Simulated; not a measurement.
# By hand: formation energy of MoSi2 (P6₂22) from the elements

Subject: the formation energy of MoSi2 (P6₂22) from the elements. Reaction: 2 Si (diamond) + Mo (bcc) → MoSi2 (P6₂22). The sign is products less reactants. The value is per atom of the solid.

MoSi2 (P6₂22), 9 atoms in the cell; this is a cell whose start was taken from, or built on, an entry of a structure database, and that this text hasn't matched to a measured one; spin state with PBE: run without spin. Conventional cell: a = 4.6132 Å, b = 4.6132 Å, c = 6.6098 Å, α = 90.00°, β = 90.00°, γ = 120.00°.

Setting: static, neutral cells (PAW) whose structures rest at the PBE level. The program runs with its default PAW set. Other levels take these structures. The lattices are those relaxed with PBE, so at other levels the solids can be strained. A dispersion term (D3(BJ), or D4 for r2SCAN) was computed beside these levels and is taken off wherever the name lacks it.

Total energies of the cells in eV, at zero smearing width. They compare only within one column; the weights balance every element.

```
cell           atoms  weight        r2SCAN
-------------  -----  ------  ------------
MoSi2 (P6₂22)      9      +1  -18741.13382
Si (diamond)       2      −3   -1278.13039
Mo (bcc)           1      −3   -4967.59646
```

r2SCAN: (-18741.13382) − 3 × (-1278.13039) − 3 × (-4967.59646) = -3.953 eV; dividing by 9 atoms gives -0.44 eV/atom.

What follows from the r2SCAN value: A formula unit of MoSi2 has 3 atoms, so it forms with -0.4393 × 3 = -1.318 eV, or -127.2 kJ/mol at 96.485 kJ/mol per eV.
